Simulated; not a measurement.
# Carrier doping in CdS

Base system: CdS in the wurtzite structure (space group P6_3mc, No. 186).

```yaml
crystal:
  lattice:
    - [4.19618, 0.00000, 0.00000]
    - [-2.09809, 3.63400, 0.00000]
    - [0.00000, 0.00000, 6.82953]
  atoms:
    - { symbol: Cd, position: [0.33333, 0.66667, 0.99917] }
    - { symbol: Cd, position: [0.66667, 0.33333, 0.49917] }
    - { symbol: S, position: [0.33333, 0.66667, 0.37563] }
    - { symbol: S, position: [0.66667, 0.33333, 0.87563] }
```

Carriers are added at fixed cell with a uniform background; the Fermi–Dirac width is that of 300 K.

Method: PBE, no SOC.

Notes on the quantities. Fermi level from band edge: Fermi level relative to the doped band's edge (positive inside the band; rounded to 0.05 eV). The 16×16×9 k-mesh samples the small electron pocket at Γ coarsely, so the electron-doped Fermi levels are less certain than the rounding, and the uneven steps between 1.0 and 2.0×10^21 cm⁻³ are partly a mesh effect.

```tsv
case	Fermi level from band edge	gap between the host's bands
undoped	–	1.11 eV
electrons 1.0×10^21 cm⁻³	+1.25 eV	1.08 eV
electrons 1.5×10^21 cm⁻³	+1.55 eV	1.06 eV
electrons 2.0×10^21 cm⁻³	+1.65 eV	1.05 eV
electrons 1.0×10^22 cm⁻³	+2.40 eV	0.85 eV
holes 1.0×10^21 cm⁻³	+0.15 eV	1.16 eV
holes 1.5×10^21 cm⁻³	+0.20 eV	1.18 eV
holes 2.0×10^21 cm⁻³	+0.25 eV	1.20 eV
holes 1.0×10^22 cm⁻³	+0.55 eV	1.55 eV
```

Carriers are added with a uniform compensating background; total energy and stress of such cells depend on the potential's zero and are not compared; many-body gap narrowing is missing at this level. Gaps are read on the SCF mesh and a high-symmetry path. Stability against distortions was not tested.
